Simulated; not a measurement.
Base system: a 24-atom supercell of ZrO₂ in the fluorite structure (space group Fm-3m, No. 225; a = 5.064 Å) at its relaxed geometry.

All numbers come from PBEsol (PAW; 420 eV plane waves; spin-orbit coupling left out), earlier PAW set.

For the base:

The pressure is 0.0 GPa and the gap of the supercell is 3.33 eV.

Now apply this change: one O atom is added in an open site, starting 1.74 Å from the nearest host atom, atoms relaxed at fixed cell, starting from a slightly rattled geometry.

Question: What does the calculation give for the pressure after the change?

Answer: The pressure goes from zero to 9.8 GPa.

Question: How does this affect the largest displacement of a host atom from its site in the perfect cell?

Answer: The largest displacement of a host atom from its site in the perfect cell comes out as 0.35 Å.

Question: What does the calculation give for the final site of the added atom after the change?

Answer: The final site of the added atom amounts to 6 Zr at 2.10–2.97 Å.

Question: What happens to the gap of the supercell?

Answer: The gap of the supercell decreases by 2.60 eV, from 3.33 eV to 0.73 eV.

Question: What does the calculation give for the total moment of the cell after the change?

Answer: The total moment of the cell is 2.0 μB.

The relaxation ended in a local minimum with two unpaired electrons. Neutral interstitial oxygen in ZrO₂ usually prefers a non-magnetic peroxide pair with a host O atom; that state was not compared here, and its site, gap and pressure would differ. In so small a cell the defect repeats every few ångströms: this is an ordered compound, not a dilute defect. The defect cell is spin-polarised and ends with 2.0 μB. This is not the structure that ZrO2 has at room temperature and ambient pressure. The perfect cubic host is held by its symmetry: at low temperature it is unstable towards the oxygen shifts of the tetragonal phase. The added atom and the rattled start break that symmetry, so the displacement and the changes in gap and pressure can include the host's own distortion, not just the effect of the added atom.
